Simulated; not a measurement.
How the band gap of Cd₂TeSe (P-4m2, No. 115, 4 atoms in the cell; start mp-1226952) moves with the method

No measured value is used here.

| level (code) | value (eV) | cell (Å³/atom) |
|---|---|---|
| LDA | 0.34 | 29.92 |
| PBEsol | 0.40 | 31.05 |
| PBEsol+SOC | … | 31.05 |
| dielectric-dependent PBEsol hybrid | 1.01 | 31.05 |
| HSE06 | 1.38 | 31.05 |
| HSE06+SOC | … | 31.05 |
| PBE0 | 1.97 | 31.05 |

Task: Complete the blanks.

Result: 
- PBEsol+SOC, value (eV): 0.19 (direct)
- HSE06+SOC, value (eV): 1.14 (direct)

Computed values are for a static lattice. Levels without +SOC have no spin–orbit coupling; where heavier elements are present it shifts gaps, mostly down, and can invert bands.  The dielectric-dependent PBEsol hybrid took an exact-exchange fraction of 0.111 (1/ε∞ as computed). Values are at the PBEsol cell; LDA at the level's own equilibrium cell; PBEsol at the level's own equilibrium cell. Cutoffs and k meshes differ between the levels. The program's density-functional and Hartree–Fock values are scalar-relativistic unless marked +SOC, with PAW data made under PBE.

A start named mp-… is a Materials Project structure, which need not be a measured phase.
